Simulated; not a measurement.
A one-dimensional MoSe body, 12 atoms a period, stretched and compressed along its axis from its relaxed period of 4.443 Å, atoms relaxed at each length.

```yaml
crystal:
  lattice:
    - [17.50000, 0.00000, 0.00000]
    - [0.00000, 16.50000, 0.00000]
    - [0.00000, 0.00000, 4.44277]
  atoms:
    - { symbol: Mo, position: [0.59017, 0.50000, 0.25000] }
    - { symbol: Se, position: [0.58634, 0.65861, 0.25000] }
    - { symbol: Mo, position: [0.45491, 0.58282, 0.25000] }
    - { symbol: Se, position: [0.32731, 0.50000, 0.25000] }
    - { symbol: Mo, position: [0.45491, 0.41718, 0.25000] }
    - { symbol: Se, position: [0.58634, 0.34139, 0.25000] }
    - { symbol: Mo, position: [0.54509, 0.58282, 0.75000] }
    - { symbol: Se, position: [0.41366, 0.65861, 0.75000] }
    - { symbol: Mo, position: [0.40983, 0.50000, 0.75000] }
    - { symbol: Se, position: [0.41366, 0.34139, 0.75000] }
    - { symbol: Mo, position: [0.54509, 0.41718, 0.75000] }
    - { symbol: Se, position: [0.67269, 0.50000, 0.75000] }
```

Computed with PBE (plane waves to 420 eV, PAW). Mesh 1×1×8. No spin polarisation, so a magnetic state wasn't tested. Isolated but for its images some 11 Å away. The structure is that of the known Mo₆Se₆ nanowire. Only distortions within the start's symmetry and period were free. At +6.0 % the Mo triangles, equilateral at the other lengths, relaxed to have one side shorter than the other two, so that row doesn't continue the smooth curve of the others. Values not marked SOC lack spin–orbit coupling. Buckling under compression is shut out by symmetry and the short period. Energies are free energies at a Fermi–Dirac width of 0.02 eV, from the unstrained cell.

```json
[
 {"strain (%)": "-3.0", "energy (meV a period)": "+235", "axial force (nN)": "-5.80"},
 {"strain (%)": "-1.5", "energy (meV a period)": "?", "axial force (nN)": "?"},
 {"strain (%)": "0.0", "energy (meV a period)": "0", "axial force (nN)": "+0.01"},
 {"strain (%)": "+1.5", "energy (meV a period)": "+55", "axial force (nN)": "+2.58"},
 {"strain (%)": "+3.0", "energy (meV a period)": "+211", "axial force (nN)": "+4.84"},
 {"strain (%)": "+6.0", "energy (meV a period)": "?", "axial force (nN)": "?"}
]
```

Question: Fill in the missing entries.

Answer: 
- -1.5, energy (meV a period): +57
- -1.5, axial force (nN): -2.80
- +6.0, energy (meV a period): +640
- +6.0, axial force (nN): +6.91
